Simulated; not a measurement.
Start from AgI in the wurtzite structure (space group P6_3mc, No. 186).

```
AgI
1.0
    4.56021     0.00000     0.00000
   -2.28011     3.94926     0.00000
    0.00000     0.00000     7.45046
Ag I
2 2
Direct
  0.66667   0.33333   0.00017
  0.33333   0.66667   0.50017
  0.66667   0.33333   0.62503
  0.33333   0.66667   0.12503
```

Cartesian axes are those of the cell as printed.

Calculations: PBEsol (plane waves to 420 eV, PAW, spin-orbit coupling left out).

For the base:

| Quantity | Result |
|---|---|
| Band gap | 1.23 eV |
| Hole masses at Γ (two bands degenerate at the valence band top) | 0.17 mₑ and 1.4 mₑ along x and along y; 1.4 mₑ for both along z |

Perturbation: the cell is stretched by 4.02 % along y with no lateral relaxation; the atoms relax in the strained cell.

Task: What happens to the hole mass and band gap?

Result: The strain lifts the degeneracy of the valence band top, and the hole mass of the highest band is now 0.18 mₑ along x, 1.4 mₑ along y, 1.6 mₑ along z (at Γ); the band gap shrinks by 0.02 eV, from 1.23 eV to 1.21 eV.

With I present, leaving out spin-orbit coupling can change the band edges. Effective masses come from finite differences of ±0.01 Å⁻¹. Whether these cells are dynamically stable was not tested.

The program is a code for electronic structure.
